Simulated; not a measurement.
Cell and atoms of molten Zr35Pt13: The frame is taken from the liquid, at a set temperature of 2500 K (mean kinetic temperature of the stretch 2349 K), run with the CHGNet potential and a short-range wall. The volume is set by the preparation, not predicted. It is a model cell: composition and starting density were chosen by hand, and all elements were melted together. Levels lie close to the Fermi energy in this frame, and no moments were tried. The stretch lasted under a few ps.

```
CELL_PARAMETERS angstrom
     10.08377     0.00000     0.00000
      0.00000    10.08377     0.00000
      0.00000     0.00000    10.08377
ATOMIC_POSITIONS crystal
  Zr 0.74106 0.96913 0.53645
  Zr 0.19834 0.74578 0.75399
  Zr 0.48437 0.37850 0.50367
  Zr 0.19412 0.90975 0.52691
  Zr 0.93631 0.90441 0.79769
  Zr 0.48753 0.59125 0.24373
  Zr 0.27374 0.38573 0.21249
  Zr 0.45989 0.94411 0.76370
  Zr 0.76589 0.65884 0.96951
  Zr 0.68962 0.99652 0.95217
  Zr 0.46962 0.75248 0.53348
  Zr 0.73331 0.45717 0.71227
  Zr 0.19789 0.24821 0.47516
  Zr 0.01373 0.59568 0.32866
  Zr 0.09818 0.99351 0.25229
  Zr 0.98847 0.11925 0.55099
  Zr 0.78239 0.85492 0.22642
  Zr 0.00072 0.22910 0.78405
  Zr 0.54656 0.25814 0.19285
  Zr 0.56446 0.00788 0.28638
  Zr 0.80389 0.15413 0.18841
  Zr 0.23564 0.65535 0.01794
  Zr 0.22199 0.58144 0.49818
  Zr 0.00969 0.45324 0.57380
  Zr 0.73173 0.23780 0.46173
  Zr 0.49807 0.83743 0.03460
  Zr 0.51630 0.48485 0.00614
  Zr 0.73748 0.67061 0.45441
  Zr 0.48819 0.10488 0.54651
  Zr 0.97466 0.39145 0.06436
  Zr 0.25034 0.94842 0.98676
  Zr 0.74815 0.44234 0.27259
  Zr 0.48856 0.16815 0.95599
  Zr 0.25680 0.42568 0.81857
  Zr 0.26776 0.12686 0.71380
  Pt 0.71557 0.76701 0.71136
  Pt 0.96897 0.77423 0.52398
  Pt 0.72976 0.15817 0.72272
  Pt 0.00614 0.51497 0.82656
  Pt 0.48031 0.65158 0.81341
  Pt 0.00713 0.07791 0.97074
  Pt 0.75607 0.31646 0.98257
  Pt 0.21975 0.21734 0.01008
  Pt 0.02656 0.25254 0.30199
  Pt 0.33202 0.82826 0.22996
  Pt 0.00217 0.79385 0.05920
  Pt 0.51343 0.34266 0.74390
  Pt 0.34583 0.09648 0.21514
```

These are PBE, scalar-relativistic without spin-orbit coupling (plane waves to 420 eV, PAW) values and carry that method's errors. Sampling: one k-point at (1/4, 1/4, 1/4); Fermi-Dirac width 0.1 eV; no spin polarisation. One k-point is coarse where levels lie close to the Fermi energy, as here: forces can move by some tenths of an eV/Å on a denser mesh.

### Question
What static pressure (without the ions' kinetic part) does the frame have on this sampling and cutoff?

### Answer
4.04 GPa

### Question
What forces act on the atoms?

### Answer

| atom | Fx | Fy | Fz |
|---|---|---|---|
| Zr1 | 0.25 | -1.49 | -0.23 |
| Zr2 | 0.40 | -0.90 | -0.33 |
| Zr3 | -1.00 | 2.45 | -2.36 |
| Zr4 | 0.86 | -0.17 | -0.78 |
| Zr5 | 0.17 | -0.66 | -0.65 |
| Zr6 | 0.07 | 1.30 | 2.00 |
| Zr7 | -0.62 | 0.36 | -0.63 |
| Zr8 | 1.22 | -1.92 | 0.20 |
| Zr9 | 0.55 | 0.09 | 0.20 |
| Zr10 | 3.02 | -0.28 | 0.07 |
| Zr11 | -0.16 | -0.01 | -0.38 |
| Zr12 | 0.90 | 0.87 | 0.25 |
| Zr13 | 3.10 | 0.38 | -0.03 |
| Zr14 | -0.30 | 0.80 | -2.80 |
| Zr15 | -0.72 | -0.25 | 0.19 |
| Zr16 | -0.91 | -2.06 | -1.48 |
| Zr17 | 1.05 | -1.01 | -0.73 |
| Zr18 | -1.18 | 2.59 | 0.38 |
| Zr19 | 0.22 | 2.83 | 1.97 |
| Zr20 | 0.56 | -2.72 | 0.77 |
| Zr21 | 2.07 | -1.27 | -0.33 |
| Zr22 | -0.59 | -0.93 | 1.83 |
| Zr23 | 2.30 | 0.74 | -0.56 |
| Zr24 | -1.88 | -0.42 | 0.21 |
| Zr25 | 0.63 | 0.97 | 0.18 |
| Zr26 | 0.85 | -1.58 | -0.18 |
| Zr27 | 0.30 | -1.10 | -1.23 |
| Zr28 | -0.39 | -1.23 | 0.30 |
| Zr29 | -0.58 | 0.16 | -0.57 |
| Zr30 | 2.20 | 0.71 | -0.23 |
| Zr31 | -1.50 | 0.83 | -0.45 |
| Zr32 | 0.54 | 1.13 | -0.73 |
| Zr33 | -1.61 | 0.37 | -1.40 |
| Zr34 | 0.68 | 0.06 | -0.37 |
| Zr35 | -0.78 | 0.47 | 1.96 |
| Pt36 | -0.49 | -0.73 | 0.54 |
| Pt37 | 0.31 | 0.41 | 0.74 |
| Pt38 | -0.08 | 0.17 | 1.06 |
| Pt39 | -0.27 | 1.43 | 0.71 |
| Pt40 | -0.46 | 0.15 | -0.45 |
| Pt41 | -1.56 | -1.57 | 3.03 |
| Pt42 | -1.87 | -0.02 | -1.20 |
| Pt43 | 0.57 | 1.70 | -1.00 |
| Pt44 | -1.95 | 1.48 | -0.79 |
| Pt45 | -0.82 | -1.27 | 1.52 |
| Pt46 | -0.20 | -0.29 | -0.38 |
| Pt47 | -0.94 | -1.00 | 1.70 |
| Pt48 | -1.95 | 0.45 | 0.45 |
(forces in eV/Å)
